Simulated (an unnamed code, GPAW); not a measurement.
A GPAW input for a self-consistent single point of the (100) slab of Au (cut from a parent of space group no. 225; 4 atoms in the cell) (DFT PBE, plane waves, GPAW PAW datasets PBE (gpaw-data 1.0.1)):

```python
from ase import Atoms
from ase.units import GPa
from gpaw import GPAW, PW

atoms = Atoms(['Au', 'Au', 'Au', 'Au'],
              cell=[[2.969014, 0.000000, 0.000000],
                    [-2.969014, 2.969014, 0.000000],
                    [0.000000, 0.000000, 22.256900]],
              positions=[[0.000000, 0.000000, 10.085603],
                         [1.484507, 1.484507, 7.999998],
                         [0.000000, 0.000000, 14.256902],
                         [1.484507, 1.484507, 12.171297]],
              pbc=True)

calc = GPAW(mode=PW(550),
            xc='PBE',
            kpts={'size': (10, 10, 1), 'gamma': True},
            occupations={'name': 'methfessel-paxton', 'width': 0.136, 'order': 0},
            nbands=-8,
            symmetry={'symmorphic': False, 'tolerance': 0.0005},
            maxiter=100)

atoms.calc = calc

energy = atoms.get_potential_energy()
print('Energy (eV):', round(energy, 6))
forces = atoms.get_forces()
print('Forces (eV/Ang):')
print(forces.round(5))
stress = atoms.get_stress()
print('Stress (GPa, Voigt):', (stress / GPa).round(4))
```

Question: Give the unnamed-code input for the same structure, mesh, smearing and functional.

Answer: This is the input that was run; spellings and numerical settings could be chosen otherwise.

Unnamed-code input:
```yaml
# Au
crystal:
  lattice:
    - [2.969014, 0.000000, 0.000000]
    - [-2.969014, 2.969014, 0.000000]
    - [0.000000, 0.000000, 22.256900]
  atoms:
    - { symbol: Au, position_ang: [0.000000, 0.000000, 10.085603] }
    - { symbol: Au, position_ang: [1.484507, 1.484507, 7.999998] }
    - { symbol: Au, position_ang: [0.000000, 0.000000, 14.256902] }
    - { symbol: Au, position_ang: [1.484507, 1.484507, 12.171297] }
basis:
  ecutwfc: 420.0
kpoints:
  mp_grid: { grid: [10, 10, 1] }
hamiltonian:
  xc: pbe
  pseudopotentials: { kind: paw }
scf:
  occupations: { method: gaussian, width: 0.136 }
output:
  forces: true
  eigenvalues: true
  stress: true
```

Basis, cutoffs, solver keys and any potentials are the target program's own. This input uses DFT, PBE, plane waves, default PAW files.

The starting cell comes from a database of computed structures (which also holds hypothetical and non-ambient phases and stackings), without a prior relaxation at this level. The slab is cut from that crystal, and its faces are unrelaxed. Its lattice was rescaled in the plane by a random factor within 2.5 % of one.
